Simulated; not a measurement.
A set of cells, compared by their work function (top / bottom face where they differ).

Cell A: a slab of TiAl (P4/mmm) cut along (101), 17 atoms, rectangular cell of 2.82 × 9.92 Å (28.0 Å²), symmetry Pm, 8.1 Å thick under 16 Å of vacuum, in-plane vectors held at the crystal's; planes from bottom to top: Ti2Al2 × 4 | O; added, foreign or displaced atoms, above the top plane: O bound to 2 Ti at 1.90 Å and 1 Al at 1.91 Å; spin state with PBE: run without spin, k-point mesh 16×5×1.
```
CELL_PARAMETERS angstrom
      2.82370     0.00000     0.00000
      0.00000     9.91628     0.00000
      0.00000     0.00000    23.99210
ATOMIC_POSITIONS crystal
  Ti 0.50000 0.59774 0.33434
  Al 0.00000 0.34636 0.32981
  Ti 0.50000 0.43992 0.42873
  Al 0.00000 0.18994 0.43117
  Ti 0.50000 0.27816 0.52787
  Al 0.00000 0.02648 0.53007
  Ti 0.50000 0.12201 0.62878
  Al 0.00000 0.86336 0.62366
  Ti 0.50000 0.09958 0.33804
  Al 0.00000 0.84842 0.33036
  Ti 0.50000 0.94021 0.43141
  Al 0.00000 0.68951 0.42739
  Ti 0.50000 0.77447 0.52324
  Al 0.00000 0.52582 0.52420
  Ti 0.50000 0.61209 0.61713
  Al 0.00000 0.37140 0.62817
  O  0.00000 0.20623 0.66906
```

Cell B: a slab of TiAl (P4/mmm) cut along (101), 9 atoms, rectangular cell of 2.82 × 4.96 Å (14.0 Å²), symmetry Pm, 8.1 Å thick under 16 Å of vacuum, in-plane vectors held at the crystal's; planes from bottom to top: TiAl × 4 | O; added, foreign or displaced atoms, above the top plane: O bound to 1 Al at 1.90 Å and 2 Ti at 1.91 Å; spin state with PBE: run without spin, k-point mesh 16×9×1.
```yaml
crystal:
  lattice:
    - [2.82370, 0.00000, 0.00000]
    - [0.00000, 4.95814, 0.00000]
    - [0.00000, 0.00000, 23.99210]
  atoms:
    - { symbol: Ti, position: [0.50000, 0.19580, 0.33622] }
    - { symbol: Al, position: [0.00000, 0.69288, 0.33007] }
    - { symbol: Ti, position: [0.50000, 0.87759, 0.42999] }
    - { symbol: Al, position: [0.00000, 0.37593, 0.42917] }
    - { symbol: Ti, position: [0.50000, 0.54777, 0.52539] }
    - { symbol: Al, position: [0.00000, 0.04915, 0.52726] }
    - { symbol: Ti, position: [0.50000, 0.23832, 0.62795] }
    - { symbol: Al, position: [0.00000, 0.73423, 0.62223] }
    - { symbol: O, position: [0.00000, 0.41821, 0.66672] }
```

Cell C: a slab of TiAl (P4/mmm) cut along (101), 10 atoms, rectangular cell of 2.82 × 4.96 Å (14.0 Å²), symmetry Pm, 8.1 Å thick under 16 Å of vacuum, in-plane vectors held at the crystal's; planes from bottom to top: TiAl × 4 | O2; added, foreign or displaced atoms, above the top plane: O bound to 1 Al at 1.86 Å and 2 Ti at 1.88 Å; O bound to 2 Al at 1.82 Å and 1 Ti at 1.88 Å; spin state with PBE: run without spin, k-point mesh 16×9×1.
```xyz
10
Lattice="2.8237 0.0000 0.0000 0.0000 4.9581 0.0000 0.0000 0.0000 23.9921" Properties=species:S:1:pos:R:3 pbc="T T T"
Ti     1.4119     1.0085     8.0806
Al     0.0000     3.4795     7.9445
Ti     1.4119     4.4027    10.3414
Al     0.0000     1.9144    10.3063
Ti     1.4119     2.7587    12.5941
Al     0.0000     0.2900    12.6847
Ti     1.4119     1.1531    15.0829
Al     0.0000     3.5545    14.9976
O      0.0000     1.9873    15.9975
O      1.4119     4.3723    15.8070
```

Computed with an electronic-structure code (plane waves, PAW), the program's default PAW set, cutoff 420 eV, 500 eV for r2SCAN. The structures are at rest with PBE, within the held lattices; other levels are single points on them. Neutral cells; Fermi-Dirac smearing of at most 0.10 eV in the solids, energies taken to zero width. The lattices are those relaxed with PBE, so at other levels the solids can be strained, which adds to the spread. No structure search was made; lower ones may exist. No correction for cell size. A dispersion term ran beside these levels; it doesn't touch the electrons. Vacuum level less Fermi level; the slabs are metallic.

Q: Give the work function (top / bottom face where they differ) (eV) at the level r2SCAN, cell by cell.

A: 
| cell | r2SCAN |
|---|---|
| A | 4.70 / 4.38 |
| B | 4.86 / 4.38 |
| C | 5.35 / 4.37 |

With r2SCAN the top face's value is lowest for A and highest for C.

Q: Does the picture change with the functional?

A: 
| cell | PBE |
|---|---|
| A | 4.62 / 4.30 |
| B | 4.80 / 4.30 |
| C | 5.24 / 4.30 |

With PBE the top face's value is lowest for A and highest for C.

The program is a first-principles code.
